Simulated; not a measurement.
```xyz
2
Lattice="-0.0141 2.4281 2.4281 2.4281 -0.0141 2.4281 2.4140 2.4140 0.0000" Properties=species:S:1:pos:R:3 pbc="T T T"
Y      2.4140     2.4140     2.4281
N      0.0000     0.0000     0.0000
```

No spin polarisation.

A single point on YN with a change (tensor shear ε_xy = −0.58 %), its geometry relaxed with PBEsol.

Computed with r2SCAN/PAW, scalar-relativistic without spin-orbit coupling. Settings: 12×12×12 k-points, 0.05 eV Fermi–Dirac smearing.

Predict the pressure and smallest direct gap.


```json
{
 "pressure": "4.34 GPa",
 "smallest_direct_gap": "0.89 eV"
}
```

Single points use the geometry relaxed with PBEsol. The cells carry an imposed strain or load. No phonon test of stability was made. The cell was made from YN in the rock salt structure (space group Fm-3m, No. 225) by this change: tensor shear ε_xy = −0.58 %.
